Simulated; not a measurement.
System: Al-vacancy pair (Al on one host Ta site, one Ta site vacant) in epsilon TaN (neutral cell). The step: direct exchange of Al with the vacancy (Al-vacancy distance between ideal sites 2.92 Å throughout); the atom moves 3.59 Å along (0.00, 0.00, 1.23) of the unit cell; the moving atom starts with neighbours 3 N at 1.95 Å and ends with 3 N at 1.95 Å. A PBE band (plane-wave PAW, a 2×2×3 k-point mesh shifted by half a step along c, 72 host sites, 39 SCF runs with any check of the saddle's order, static, no finite-size correction) gives a forward barrier of 1.98 eV. The saddle point's order was not checked, and it lies on a symmetry element of the cell, where a band can be held. Forms of the defect that were not tried may lie lower.

Single points at the band's start and saddle point can refine it. Rough cost of one point, in units of the band's mean SCF on the same machine:

```json
[
 {"Level": "PBE, a 4×4×4 k-point mesh shifted by half a step along c", "Cost of one point": "about 6"},
 {"Level": "r2SCAN at 500 eV, a 2×2×3 k-point mesh shifted by half a step along c", "Cost of one point": "about 2"}
]
```

### Question
Which of these move the barrier by more than 0.1 eV, and how far does each move it?

### Answer
PBE, a 4×4×4 k-point mesh shifted by half a step along c: -0.01 eV; r2SCAN at 500 eV, a 2×2×3 k-point mesh shifted by half a step along c: +0.34 eV. Each functional is compared with PBE at the same k-points.

The program is a code for electronic structure.
